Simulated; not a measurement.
Results of PBE0 (PAW) for zinc-blende MgSe (model structure).

Settings: plane-wave cutoff 500 eV, 6×6×6 k mesh, gaussian smearing 0.02 eV, scalar-relativistic PAW data made under PBE.

Cell (relaxed with r²SCAN):

```
CELL_PARAMETERS angstrom
      0.00000     2.97344     2.97344
      2.97344     0.00000     2.97344
      2.97344     2.97344     0.00000
ATOMIC_POSITIONS crystal
  Mg 0.00000 0.00000 0.00000
  Se 0.25000 0.25000 0.25000
```

**Question.** Estimate the band gap that the calculation returns.

**Answer.** 
- band gap: 4.27 eV (on the SCF k mesh)

Note: the relaxation could raise the start's symmetry but not lower it, so the cell can be a saddle point.

Spin–orbit coupling is not included.

The computed numbers hold no vibrational or temperature effects.

It cost about 90 core-seconds (a rough figure) of CPU time.

A model structure was made by putting elements into a prototype or built by hand; it is no filed structure, need not be a known phase, and can be a saddle point held by its symmetry.
